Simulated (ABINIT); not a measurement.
Input and output of a relaxation of the atoms for rock-salt TiC (2 atoms in the cell; I4mm with one atom displaced at the start) (ABINIT).

Method: PBE, PAW (JTH v2.0 PBE PAW) (plane waves; ABINIT).

Input as run:

```
# TiC, JTH v2.0 PBE PAW
pp_dirpath "./"
pseudos "Ti.GGA_PBE-JTH.xml, C.GGA_PBE-JTH.xml"
acell 3*1.0
rprim
         0.0000000000    4.0789832886    4.0789832886
         4.0789832886    0.0000000000    4.0789832886
         4.0789832886    4.0789832886   -0.0000000000
natom 2
ntypat 2
znucl 22 6
typat 1 2
xred
         0.0347460000    0.0347460000    0.9652540000
         0.5000000000    0.5000000000    0.5000000000
ecut 816 eV
pawecutdg 1633 eV
pawovlp -1
pawxcdev 0
occopt 3
tsmear 0.00367493
nband 13
kptopt 1
ngkpt 7 7 7
nshiftk 1
shiftk 0 0 0
nstep 100
tolvrs 1.0e-11
ionmov 3
ntime 40
tolmxf 0.000389
prtwf 0
prtden 0
enunit 1
```

The program printed (abridged):

```
--- !BeginCycle
solver: {iscf: 17, nstep: 100, nline: 4, wfoptalg: 10, }
tolerances: {tolvrs: 1.00E-11, }
...

     iter   Etot(hartree)      deltaE(h)  residm     nres2
 ETOT  1  -62.087473570283    -6.209E+01 6.758E+00 4.453E+01
 ETOT  2  -64.460905086330    -2.373E+00 4.103E-01 9.918E+00
 ETOT  3  -64.460216688215     6.884E-04 3.494E-02 1.076E+01
 ETOT  4  -64.455703450170     4.513E-03 1.766E-02 2.173E+00
 ETOT  5  -64.453847439526     1.856E-03 2.164E-03 4.956E-02
   [... 6 lines left out ...]
 ETOT 12  -64.454065264181     1.966E-10 2.080E-07 2.109E-07
 ETOT 13  -64.454065264086     9.547E-11 2.410E-08 2.229E-08
 ETOT 14  -64.454065264071     1.469E-11 1.610E-08 1.114E-10
 ETOT 15  -64.454065264072    -4.263E-13 1.672E-09 8.899E-12
 At SCF step   15       nres2   =  8.90E-12 < tolvrs=  1.00E-11 =>converged.

 Cartesian components of stress tensor (hartree/bohr^3)
  sigma(1 1)= -1.30226500E-04  sigma(3 2)=  0.00000000E+00
  sigma(2 2)= -1.30226500E-04  sigma(3 1)=  0.00000000E+00
  sigma(3 3)= -3.54356440E-04  sigma(2 1)=  0.00000000E+00

 ----iterations are completed or convergence reached----

 reduced coordinates (array xred) for    2 atoms
       0.017387044836      0.017387044836      0.982612955164
       0.517358955164      0.517358955164      0.482641044836
 cartesian forces (eV/Angstrom) at end:
    1      0.00000000000000    -0.00000000000000    -0.00214568484800
    2     -0.00000000000000     0.00000000000000     0.00214568484800
 frms,max,avg= 1.2388117E-03 2.1456848E-03   0.000E+00  0.000E+00  1.120E-03 e/A
   [... lines left out ...]
 Fermi (or HOMO) energy (eV) =   9.04090   Average Vxc (eV)= -12.37002
total_energy        : -6.44579267792972E+01
   [... lines left out ...]
...

     1       -0.017358955164     -0.017358955164      0.017358955164
     2        0.017358955164      0.017358955164     -0.017358955164

-Cartesian components of stress tensor (GPa)         [Pressure=  3.2710E+00 GPa]
- sigma(1 1)= -3.27077520E+00  sigma(3 2)=  0.00000000E+00
- sigma(2 2)= -3.27077520E+00  sigma(3 1)=  0.00000000E+00
- sigma(3 3)= -3.27146950E+00  sigma(2 1)=  0.00000000E+00

 Calculation completed.
```

The run converged. 

Summary of the result:
- Free energy E − TS: -1753.99 eV
- Fermi level (on the code's own zero): 9.04 eV
- Pressure: 3.27 GPa
- Largest force (vector length): 0.002 eV/Å
- Relaxation steps: 4

The starting cell has typed, rounded lattice constants, without a prior relaxation at this level. Its lattice was rescaled by up to half a per cent. For this run, on top of that: one atom moved by 0.15 angstrom. Spin polarisation is off. The relaxation keeps the symmetry of its start, so its end need not be a minimum.

Cost on one core of a shared machine: roughly 3 min.
